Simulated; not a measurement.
Start from TaC in the rock salt structure (space group Fm-3m, No. 225; a = 4.462 Å).

Computed with DFT with r2SCAN, PAW potentials and a 500 eV plane-wave cutoff, scalar-relativistic without spin-orbit coupling.

Before the change:

| Item | Value |
|---|---|
| Pressure | 0.0 GPa |

The change: the cell is scaled by 0.9919 in all directions; the atoms relax in the strained cell.

**Question.** How does this affect the energy relative to the base?

**Answer.** The energy goes up by 7.1 meV/atom.

**Question.** How does this affect the pressure?

**Answer.** The pressure goes from zero to 8.7 GPa.

Whether these cells are dynamically stable was not tested. All final runs are without spin polarisation. An odd electron count without spin: TaC.
